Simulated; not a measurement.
This concerns the energy change from cell B to cell A (net 2 H taken out, other atoms rearranged, in a slab cell with four atoms in each Mg plane and eight in each B plane). Reaction: cell B → cell A + H2 (gas). Negative: the products are lower in energy.

Cell A: a slab of MgB2 (P6/mmm) cut along (0001), 77 atoms, hexagonal cell of 6.15 Å (32.8 Å²), symmetry P3m1 within 0.02 Å, 22.1 Å thick under 16 Å of vacuum, in-plane vectors held at the crystal's; planes from bottom to top: Mg4 | B8 | Mg4 | B8 | Mg4 | B8 | Mg4 | B8 | Mg4 | B8 | Mg4 | B8 | Mg4 | O, its two faces unlike (dipole correction applied); added, foreign or displaced atoms, above the top plane: O bound to 3 Mg at 1.95 Å; spin state with PBE: run without spin, k-point mesh 4×4×1.
```
CELL_PARAMETERS angstrom
      6.15493     0.00000     0.00000
     -3.07746     5.33033     0.00000
      0.00000     0.00000    38.09667
ATOMIC_POSITIONS crystal
  Mg 0.00006 0.00012 0.21036
  B  0.33333 0.16667 0.25522
  B  0.16667 0.33333 0.25524
  Mg 0.00013 0.00026 0.30235
  B  0.33333 0.16667 0.34783
  B  0.16667 0.33333 0.34780
  Mg 0.99987 0.99975 0.39422
  B  0.33339 0.16661 0.44037
  B  0.16667 0.33333 0.44040
  Mg 0.99982 0.99963 0.48666
  B  0.33335 0.16665 0.53308
  B  0.16667 0.33333 0.53290
  Mg 0.00043 0.00085 0.57928
  B  0.33315 0.16685 0.62582
  B  0.16667 0.33333 0.62567
  Mg 0.00003 0.00005 0.67167
  B  0.33266 0.16734 0.71799
  B  0.16667 0.33333 0.71621
  Mg 0.00880 0.01760 0.76512
  Mg 0.00006 0.49994 0.21036
  B  0.33333 0.66666 0.25522
  B  0.16669 0.83335 0.25522
  Mg 0.00013 0.49987 0.30235
  B  0.33333 0.66666 0.34783
  B  0.16680 0.83340 0.34785
  Mg 0.99987 0.50013 0.39422
  B  0.33339 0.66678 0.44037
  B  0.16656 0.83328 0.44037
  Mg 0.99982 0.50018 0.48666
  B  0.33335 0.66670 0.53308
  B  0.16672 0.83336 0.53320
  Mg 0.00043 0.49957 0.57928
  B  0.33315 0.66630 0.62582
  B  0.16721 0.83360 0.62587
  Mg 0.00003 0.49997 0.67167
  B  0.33266 0.66532 0.71799
  B  0.16497 0.83248 0.71956
  Mg 0.00880 0.49120 0.76512
  Mg 0.50000 0.00000 0.21034
  B  0.83334 0.16667 0.25522
  B  0.66665 0.33331 0.25522
  Mg 0.50000 0.00000 0.30234
  B  0.83334 0.16667 0.34783
  B  0.66660 0.33320 0.34785
  Mg 0.50000 0.00000 0.39424
  B  0.83322 0.16661 0.44037
  B  0.66672 0.33344 0.44037
  Mg 0.50000 0.00000 0.48667
  B  0.83330 0.16665 0.53308
  B  0.66664 0.33328 0.53320
  Mg 0.50000 0.00000 0.57929
  B  0.83370 0.16685 0.62582
  B  0.66640 0.33279 0.62587
  Mg 0.50000 0.00000 0.67187
  B  0.83468 0.16734 0.71799
  B  0.66752 0.33503 0.71956
  Mg 0.50000 0.00000 0.76120
  Mg 0.49988 0.49994 0.21036
  B  0.83333 0.66667 0.25527
  B  0.66665 0.83335 0.25522
  Mg 0.49974 0.49987 0.30235
  B  0.83333 0.66667 0.34786
  B  0.66660 0.83340 0.34785
  Mg 0.50025 0.50013 0.39422
  B  0.83333 0.66667 0.44032
  B  0.66672 0.83328 0.44037
  Mg 0.50037 0.50018 0.48666
  B  0.83333 0.66667 0.53334
  B  0.66664 0.83336 0.53320
  Mg 0.49915 0.49957 0.57928
  B  0.83333 0.66667 0.62584
  B  0.66640 0.83360 0.62587
  Mg 0.49995 0.49997 0.67167
  B  0.83333 0.66667 0.71992
  B  0.66752 0.83248 0.71956
  Mg 0.48240 0.49120 0.76512
  O  0.16667 0.33333 0.79103
```

Cell B: a slab of MgB2 (P6/mmm) cut along (0001), 79 atoms, hexagonal cell of 6.15 Å (32.8 Å²), symmetry Cmm2 within 0.02 Å, 23.6 Å thick under 16 Å of vacuum, in-plane vectors held at the crystal's; planes from bottom to top: Mg4 | B8 | Mg4 | B8 | Mg4 | B8 | Mg4 | B8 | Mg4 | B8 | Mg4 | B8 | Mg4 | O | H2, its two faces unlike (dipole correction applied); added, foreign or displaced atoms, above the top plane: H2O bound through O to 1 Mg at 2.10 Å; spin state with PBE: run without spin, k-point mesh 4×4×1.
```xyz
79
Lattice="6.1549 0.0000 0.0000 -3.0775 5.3303 0.0000 0.0000 0.0000 39.7845" Properties=species:S:1:pos:R:3 pbc="T T T"
Mg     0.0000     0.0000     8.0254
B      1.5387     0.8883     9.7352
B      0.0000     1.7767     9.7352
Mg     0.0000     0.0000    11.5285
B      1.5388     0.8884    13.2621
B      0.0000     1.7768    13.2621
Mg     0.0000     0.0000    15.0314
B      1.5382     0.8882    16.7920
B      0.0001     1.7763    16.7920
Mg     0.0000     0.0000    18.5632
B      1.5386     0.8883    20.3327
B      0.0000     1.7766    20.3327
Mg     0.0000     0.0000    22.0918
B      1.5380     0.8878    23.8568
B     -0.0001     1.7759    23.8568
Mg     0.0000     0.0000    25.5762
B      1.5436     0.8919    27.3774
B      0.0006     1.7827    27.3774
Mg     0.0000     0.0000    28.9870
Mg    -1.5387     2.6652     8.0257
B      0.0000     3.5536     9.7347
B     -1.5388     4.4420     9.7352
Mg    -1.5387     2.6652    11.5285
B      0.0001     3.5535    13.2628
B     -1.5388     4.4420    13.2622
Mg    -1.5387     2.6652    15.0320
B      0.0000     3.5535    16.7927
B     -1.5391     4.4422    16.7921
Mg    -1.5387     2.6652    18.5631
B      0.0001     3.5535    20.3314
B     -1.5391     4.4421    20.3326
Mg    -1.5387     2.6652    22.0913
B     -0.0002     3.5537    23.8556
B     -1.5394     4.4423    23.8565
Mg    -1.5387     2.6652    25.5722
B      0.0007     3.5532    27.3452
B     -1.5337     4.4390    27.3805
Mg    -1.5387     2.6652    29.0293
Mg     3.0775     0.0000     8.0257
B      4.6163     0.8883     9.7352
B      3.0775     1.7768     9.7347
Mg     3.0775     0.0000    11.5285
B      4.6163     0.8884    13.2622
B      3.0774     1.7768    13.2628
Mg     3.0775     0.0000    15.0320
B      4.6166     0.8882    16.7921
B      3.0775     1.7768    16.7927
Mg     3.0775     0.0000    18.5631
B      4.6165     0.8882    20.3326
B      3.0773     1.7769    20.3314
Mg     3.0775     0.0000    22.0913
B      4.6169     0.8880    23.8565
B      3.0777     1.7767    23.8556
Mg     3.0775     0.0000    25.5722
B      4.6112     0.8913    27.3805
B      3.0768     1.7772    27.3452
Mg     3.0775     0.0000    29.0293
Mg     1.5387     2.6652     8.0256
B      3.0775     3.5536     9.7352
B      1.5388     4.4420     9.7352
Mg     1.5387     2.6652    11.5285
B      3.0775     3.5535    13.2621
B      1.5387     4.4419    13.2621
Mg     1.5387     2.6652    15.0320
B      3.0774     3.5541    16.7920
B      1.5392     4.4421    16.7920
Mg     1.5387     2.6652    18.5630
B      3.0775     3.5537    20.3327
B      1.5389     4.4420    20.3327
Mg     1.5387     2.6652    22.0915
B      3.0776     3.5545    23.8568
B      1.5395     4.4425    23.8568
Mg     1.5387     2.6652    25.5716
B      3.0769     3.5476    27.3774
B      1.5339     4.4384    27.3774
Mg     1.5387     2.6652    29.0414
O      0.0000     0.0000    31.0828
H      0.4018     0.6959    31.6376
H      2.6757     4.6344    31.6376
```

Reference: an isolated H2 molecule (singlet) in a box of 11 × 11 × 13 Å.

Plane-wave PAW calculations with the program, its default PAW set, cutoff 420 eV, 500 eV for r2SCAN. The structures are at rest with PBE, within the held lattices; other levels are single points on them. Neutral cells; Fermi-Dirac smearing of at most 0.05 eV in the solids, energies taken to zero width. The lattices are those relaxed with PBE, so at other levels the solids can be strained, which adds to the spread. Larger cells are relaxed from a start prepared with the learned potential CHGNet, on a coarser mesh till forces fall under 0.03 eV/Å, which some starts already meet. A dispersion term (D3(BJ), or D4 for r2SCAN) was computed beside these levels and is taken off wherever the name lacks it. The PAW files were made for PBE and serve at the other functionals too. Space groups of crystals are read within 0.01 Å. Nuclei at rest; no vibrational terms. Cells are local rest points, mostly with their start's symmetry. No correction for cell size. Cell A has symmetry P3m1 within 0.02 Å and got no random move, so less symmetric positions, which may lie lower, weren't tried. Cell B has symmetry Cmm2 within 0.02 Å and got no random move, so less symmetric positions, which may lie lower, weren't tried.

Problem. What value does r2SCAN give?

Solution. -0.85 eV, for cell B → cell A + H2 (gas).

Problem. List the value at the remaining levels and say how far they part.

Solution. 
| Functional | value (eV) | less r2SCAN |
|---|---|---|
| PBE | -0.72 | 0.13 |

The levels shown span 0.13 eV, from r2SCAN (-0.85) to PBE (-0.72).
